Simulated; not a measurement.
**OH on the 1x1 (111) surface of fcc Ag, one in a 1x1 cell, started at the site 'bridge Ag-Ag (span 2.9 Å)'**

All values below come from PBE (plane waves to 420 eV, PAW).

Slab: 6 atoms with the adsorbate (4 Ag), 7.1 Å thick at the start under the adsorbate (thin: gaps and levels are the slab's own); k 12x12x1, smearing 0.1 eV, dipole-corrected; 2 atoms held, the rest relaxed; no symmetry held; spin-polarised, no spin-orbit, no U, no dispersion correction. The starting moment vanished. At the end it is bonded to 2 Ag. In PBE it is, or lies within 0.03 eV of, the lowest of the starts that converged.

```json
{
 "adsorption energy against H2O(g) − ½ H2(g)": "113 kJ/mol",
 "work_function_of_the_top_face": "6.36 eV",
 "change_of_the_work_function": "1.92 eV",
 "change_of_the_step_from_the_bottom_to_the_top_vacuum_level_against_the_clean_slab": "1.95 eV",
 "energy_released_by_relaxation": "0.33 eV",
 "height of the binding atom over the mean of the host atoms within 0.3 Å of the top one": "1.682 Å",
 "magnetic_moment_of_the_cell": "0.00 μB",
 "distance from the binding atom to the nearest atom of each of the top three Ag layers": "Ag at 2.23 Å, Ag at 4.08 Å, Ag at 6.49 Å",
 "largest_move_of_a_host_atom": "0.10 Å",
 "cost": "around 16 core-minutes (rough)"
}
```

A negative adsorption energy means that the adsorbate is more stable on the surface than in its reference.
